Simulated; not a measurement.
H on the 1x1 (0001) surface of WC-type WN (cut with top plane W), one in a 1x1 cell, energies for each (7.1 Å²). Energies are against ½ H2(g), without zero-point or thermal terms; each row is named by its start.

The numbers are results of PBE (plane waves to 420 eV, PAW), not measurements.

Question: Which site binds most strongly?
(A) over N at depth 1.4 Å
(B) hollow W-W-W
(C) top W

Answer: B, hollow W-W-W. Adsorption energies: hollow W-W-W -0.83 eV; over N at depth 1.4 Å -0.60 eV; top W -0.26 eV.
